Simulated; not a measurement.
Take BeS in the zinc blende structure (space group F-43m, No. 216) as the base.

```
BeS
1.0
    0.00000     2.43799     2.43799
    2.43799     0.00000     2.43799
    2.43799     2.43799     0.00000
S Be
1 1
Direct
  0.75000   0.75000   0.75000
  0.00000   0.00000   0.00000
```

Cartesian axes are those of the cell as printed.

The values are results of PBE, no SOC, not measurements.

Before the change:

- Smallest direct gap: 5.61 eV
- Valence-band top at Γ: 0.00, 0.00, 0.00 eV
- Pressure: 0.01 GPa

One thing is altered: tensile biaxial strain of 1.03 % in the plane normal to [001], as in epitaxy on a mismatched substrate; the out-of-plane cell vector and the atoms relax.

**Question.** What does the calculation give for the smallest direct gap after the change?

**Answer.** The smallest direct gap falls by 0.07 eV to 5.54 eV.

**Question.** Estimate the effect on the valence-band top at Γ.

**Answer.** The valence-band top at Γ (three highest levels, from the VBM) changes from 0.00, 0.00, 0.00 eV to 0.00, -0.09, -0.09 eV.

**Question.** Estimate the effect on the ratio −ε⊥/ε∥.

**Answer.** The ratio −ε⊥/ε∥ amounts to 0.78.

**Question.** How does this affect the pressure?

**Answer.** The pressure (mean of the normal stresses, compression positive) drops by 1.14 GPa to -1.13 GPa.

No phonon test of stability was made.
